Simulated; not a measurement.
System: BaTiO3 (Amm2, No. 38, 5 atoms in the cell; start COD 9014492). Method: PBEsol (PAW).

Settings: plane-wave cutoff 520 eV, 8×8×8 k mesh, Fermi–Dirac smearing 0.01 eV, no spin polarisation, scalar-relativistic PAW data made under PBE.

Cell (relaxed at this level):

```cif
data_Ba2O6Ti2
_chemical_formula_sum 'Ba2 Ti2 O6'
_space_group_name_H-M_alt 'Amm2'
_space_group_IT_number 38
_space_group_name_Hall 'A 2 -2'
_cell_length_a 3.95018
_cell_length_b 5.65668
_cell_length_c 5.67720
_cell_angle_alpha 90.000
_cell_angle_beta 90.000
_cell_angle_gamma 90.000
loop_
_atom_site_label
_atom_site_type_symbol
_atom_site_symmetry_multiplicity
_atom_site_Wyckoff_symbol
_atom_site_fract_x
_atom_site_fract_y
_atom_site_fract_z
_atom_site_occupancy
Ba1 Ba 2 a 0.00000 0.00000 0.00816 1
Ti1 Ti 2 b 0.50000 0.50000 0.02100 1
O1 O 2 a 0.00000 0.00000 0.49267 1
O2 O 4 e 0.50000 0.25444 0.24051 1
```
(The calculation used a cell of 5 atoms; values per cell refer to that cell.)

**Question.** What does this level give for the band gap and bulk modulus?

**Answer.** 
band gap: 2.15 eV (on the SCF k mesh)
bulk modulus: 122 GPa

Note: the relaxation could not lower the start's symmetry, so the cell can be a saddle point above a distorted one; the bulk modulus is −V dP/dV from two relaxed cells at ±2 % in volume.

Spin–orbit coupling is not included.

Static lattice: no zero-point or thermal effects.
